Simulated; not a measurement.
# A computed series for SrTe: response to strain

The parent structure is SrTe in the rock salt structure (space group Fm-3m, No. 225).

```
CELL_PARAMETERS angstrom
      0.00000     3.30333     3.30333
      3.30333     0.00000     3.30333
      3.30333     3.30333     0.00000
ATOMIC_POSITIONS crystal
  Sr 0.00000 0.00000 0.00000
  Te 0.50000 0.50000 0.50000
```

Cartesian axes are those of the cell as printed.

Strains are applied to the cell and any free atomic positions relax; under biaxial strain the out-of-plane vector relaxes too.

Level of theory: PBEsol (plane waves to 420 eV, PAW, spin-orbit coupling left out).

Candidates:
(a) biaxial strain −2.50 %, plane normal [001], relaxed out of plane
(b) biaxial strain −1.00 %, plane normal [001], relaxed out of plane
(c) biaxial strain +0.50 %, plane normal [001], relaxed out of plane
(d) biaxial strain +2.50 %, plane normal [001], relaxed out of plane
(e) biaxial strain +3.00 %, plane normal [001], relaxed out of plane

Task: Order them by out-of-plane strain, lowest first.

Result: (e) biaxial strain +3.00 %, plane normal [001], relaxed out of plane (-0.72 %), (d) biaxial strain +2.50 %, plane normal [001], relaxed out of plane (-0.60 %), (c) biaxial strain +0.50 %, plane normal [001], relaxed out of plane (-0.12 %), (b) biaxial strain −1.00 %, plane normal [001], relaxed out of plane (+0.24 %), (a) biaxial strain −2.50 %, plane normal [001], relaxed out of plane (+0.60 %)

Stability against distortions was not tested.

The program is a code for electronic structure.
